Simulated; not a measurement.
A junction of AlAs and InP (zinc blende or diamond type) with the (110) plane, the lattice of Ge, plain interfaces has a valence offset of +0.28 eV and a conduction offset of -0.59 eV (InP less AlAs; cell of 6/6 layers).

Plane-wave PAW runs of the program at 420 eV without spin–orbit coupling: superlattices relaxed at PBE give the line-up of the potential, and HSE06 the edges of the strained bulks, on coarser meshes and at the points of PBE's edges. Conduction edges are the lowest valleys, and lattices are PBE's, which mostly lie over measured ones. Materials are held in the type named, stable or not, and perovskites are cubic and untilted by symmetry.

The pair is picked from cases where an offset moves by 0.05 eV or more; larger jumps than 0.2 eV per 1 % of strain, or 0.6 eV, are left out as doubtful line-ups.

**Question.** How do they change on going to the (111) plane (cell of 4/5 layers)?

**Answer.** The valence offset moves by +0.06 eV to +0.34 eV, and the conduction offset moves by +0.09 eV to -0.50 eV. The (111) cell is polar, with As–In bonds at one interface and P–Al bonds at the other, so its offsets are means over two unlike interfaces. Fields in its thin strained layers can blur the line-up, so shifts this small are uncertain.
